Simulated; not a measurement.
Starting geometry of a relaxation of a model of amorphous Hf₁₈O₃₉Ga₂, as a machine-learned potential (CHGNet) left it. It is a model cell: composition and starting density were chosen by hand, and all elements were melted together.

```xyz
59
Lattice="9.1205 0.0000 0.0000 0.0000 9.1205 0.0000 0.0000 0.0000 9.1205" Properties=species:S:1:pos:R:3 pbc="T T T"
Hf     7.1817     6.3294     7.2695
Hf     5.0503     5.4836     2.4837
Hf     6.2303     0.6545     7.8254
Hf     0.8749     5.6172     0.8432
Hf     3.4414     7.2914     8.3954
Hf     0.2381     7.4967     4.1480
Hf     8.6276     3.4165     7.9926
Hf     3.5778     1.7656     6.6595
Hf     4.6329     7.7440     5.4260
Hf     7.5627     8.1930     1.4098
Hf     8.0578     3.2052     2.5746
Hf     7.3663     1.0284     4.8181
Hf     1.9357     1.2773     3.9714
Hf     2.3795     4.7840     5.6368
Hf     0.3094     8.7822     7.4814
Hf     5.0953     1.9889     1.5178
Hf     5.9469     3.9833     5.1784
Hf     1.6555     1.4522     0.7561
O      3.1522     8.8492     0.7148
O      1.7999     8.4653     3.3064
O      6.2710     1.8289     3.1218
O      6.3967     8.7047     5.9342
O      3.9255     3.8963     6.8843
O      0.0583     7.0480     1.9701
O      7.8591     2.9772     4.7370
O      2.9766     6.1854     1.2085
O      6.7626     4.1869     7.2104
O      0.3170     4.5258     2.3244
O      8.4359     5.4035     8.6914
O      0.3556     0.3664     5.1880
O      6.6287     4.5930     3.2830
O      0.8004     4.2325     6.7310
O      7.3971     2.9068     0.6976
O      8.0524     1.4437     7.2328
O      1.9111     1.0464     7.7192
O      6.0738     0.3755     0.7618
O      2.3781     2.7115     5.2448
O      4.4066     8.7973     7.4075
O      3.1950     1.7800     2.2884
O      4.8141     4.0120     1.0802
O      3.5095     0.3768     5.0847
O      4.1972     4.5328     4.1963
O      6.3177     6.7325     1.5980
O      1.4030     5.9289     4.3781
O      0.5397     1.8106     2.5826
O      3.2520     6.6281     6.3880
O      5.2191     6.1481     8.2903
O      1.1443     3.3057     0.1530
O      5.6111     1.9988     5.9203
O      8.6976     7.2022     6.1517
O      0.1112     0.2722     0.3873
O      6.0252     6.0784     5.5982
O      7.6946     8.6489     3.4085
O      1.4147     7.2470     8.3126
O      4.4036     7.3006     3.4360
O      7.4935     8.0859     8.2986
O      4.8183     2.0936     8.4773
Ga     3.0957     7.8035     2.2347
Ga     5.0942     4.2011     8.3286
```

The numbers are results of PBE, scalar-relativistic without spin-orbit coupling (plane waves to 420 eV, PAW), not measurements. Sampling: the zone centre alone; Fermi-Dirac width 0.02 eV; no spin polarisation. The cell is held.

Cut-offs for bonds: Hf-Hf 3.34 Å, Hf-O 2.72 Å, Hf-Ga 3.01 Å, O-O 1.58 Å, O-Ga 2.26 Å, Ga-Ga 2.68 Å. Two cations that share two anions don't count as bonded, nor two that share one unless they lie closer than Hf-Hf 3.25 Å, Hf-Ga 2.93 Å, Ga-Ga 2.61 Å.

Q: What does the relaxation do?

A: The energy falls by 3 meV/atom in 8 steps, and the largest force component goes from 0.43 to 0.012 eV/Å. The run converged. Stress components of up to 2.1 GPa stay. Mean coordination at one set of cut-offs (metal atoms count anions alone where O, N, F or Cl are present): Hf 6.28 to 6.28, O 3.13 to 3.13, Ga 4.50 to 4.50.

Q: How do the atoms move (Å, apart from the cell's own change and a common shift)?

A: 
```csv
atom,dx,dy,dz
O20,-0.04,0.04,-0.05
O32,-0.02,0.07,-0.02
O43,-0.07,0.03,0.01
O44,0.04,0.03,-0.04
O28,0.06,0.00,0.01
O48,0.04,-0.03,-0.04
O50,0.04,-0.04,0.02
Hf11,0.01,0.05,-0.03
O30,0.01,-0.05,0.03
O54,0.03,-0.03,0.04
O45,-0.05,-0.01,0.02
Hf2,-0.05,0.00,-0.02
O19,0.05,0.03,0.00
O55,-0.05,0.01,0.02
O35,0.02,-0.04,0.02
O26,0.05,0.00,0.00
O37,-0.02,0.02,0.03
Hf13,-0.03,0.02,0.02
Hf5,0.04,0.02,0.01
O34,0.01,-0.02,-0.04
Hf14,0.00,0.04,-0.01
Hf7,0.03,-0.02,-0.01
O39,-0.03,-0.01,0.02
O31,-0.02,0.01,-0.03
O33,0.03,0.01,-0.02
Hf4,0.04,0.01,0.00
Hf18,0.00,-0.03,0.02
O22,0.03,-0.02,0.00
O21,-0.02,-0.03,0.01
O56,-0.02,-0.02,0.01
Hf16,-0.02,-0.01,0.02
O36,0.02,0.03,0.00
O23,0.02,0.01,-0.02
O53,-0.02,-0.02,0.02
O38,0.02,0.02,-0.01
Ga58,-0.02,0.02,-0.01
O27,0.00,-0.03,0.00
O41,-0.03,0.01,0.01
Hf1,0.02,-0.02,0.00
Hf3,0.01,0.03,0.00
Hf17,-0.01,0.00,-0.02
Hf10,-0.01,0.00,0.02
O40,-0.01,-0.02,-0.01
O49,0.00,-0.02,0.01
O52,0.00,-0.02,0.00
Hf15,0.00,-0.02,-0.01
O29,0.01,-0.01,0.01
Hf12,-0.02,0.01,0.01
O42,-0.01,0.01,-0.02
O57,-0.02,0.01,0.00
Ga59,0.02,0.00,-0.01
O46,0.00,0.02,0.01
O47,-0.02,-0.01,0.01
O51,-0.01,-0.02,0.00
O25,0.00,0.02,0.01
O24,-0.01,-0.02,0.00
Hf9,0.00,0.01,-0.01
Hf8,-0.01,0.01,0.01
Hf6,0.00,0.00,0.00
```
